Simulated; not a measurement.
# BAs, element substitutions

Consider BAs in the zinc blende structure (space group F-43m, No. 216).

```yaml
crystal:
  lattice:
    - [0.00000, 2.40468, 2.40468]
    - [2.40468, 0.00000, 2.40468]
    - [2.40468, 2.40468, 0.00000]
  atoms:
    - { symbol: As, position: [0.75000, 0.75000, 0.75000] }
    - { symbol: B, position: [0.00000, 0.00000, 0.00000] }
```

Each row replaces one element on all its sites; cell and atoms are relaxed.

The values are results of Kohn–Sham DFT with the PBE functional, run with PAW and 420 eV plane waves, no SOC, earlier PAW set, not measurements.

For the base:

The band gap is 1.21 eV.

**Question.** The aim is a band gap between 4.36 eV and 4.63 eV. Which of these changes reaches it?
A. B → Ga
B. As → Br
C. As → N

**Answer.** C, As → N. It gives 4.46 eV; B → Ga gives 0.16 eV; As → Br gives 0.82 eV. Changes not listed may reach it too

No phonon test of stability was made. As relaxed here, BBr is a hypothetical phase, not in the database extracts checked. The zero or small gap of GaAs can change with the level of theory.
